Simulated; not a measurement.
The parent structure is La$_{2}$O$_{3}$ (space group P-3m1, No. 164).

```yaml
crystal:
  lattice:
    - [3.94042, 0.00000, 0.00000]
    - [-1.97021, 3.41251, 0.00000]
    - [0.00000, 0.00000, 6.18831]
  atoms:
    - { symbol: La, position: [0.33333, 0.66667, 0.24738] }
    - { symbol: La, position: [0.66667, 0.33333, 0.75262] }
    - { symbol: O, position: [0.00000, 0.00000, 0.00000] }
    - { symbol: O, position: [0.33333, 0.66667, 0.64529] }
    - { symbol: O, position: [0.66667, 0.33333, 0.35471] }
```

Cartesian axes are those of the cell as printed.

Calculations: PBE, no SOC, earlier PAW set.

Strains are applied to the cell and any free atomic positions relax.

One change was made to it. Results:

```csv
quantity,base,after
energy relative to the base (free energy F),0 meV/atom,+1.6 meV/atom
band gap,3.83 eV,3.77 eV
```

Task: What was done to the base?
(A) isotropic strain −5.33 %
(B) strain tensor (xx, yy, zz, yz, xz, xy) = (+0.60, +0.04, +0.91, +0.32, −0.15, −1.66) %
(C) strain tensor (xx, yy, zz, yz, xz, xy) = (+0.27, −0.12, +0.95, −0.88, +0.68, −0.82) %

Result: C, strain tensor (xx, yy, zz, yz, xz, xy) = (+0.27, −0.12, +0.95, −0.88, +0.68, −0.82) %. For comparison, the energy relative to the base in the other runs: isotropic strain −5.33 % gives +190 meV/atom; strain tensor (xx, yy, zz, yz, xz, xy) = (+0.60, +0.04, +0.91, +0.32, −0.15, −1.66) % gives +4.2 meV/atom.

Gaps are read on the SCF mesh and a high-symmetry path. Whether these cells are dynamically stable was not tested.
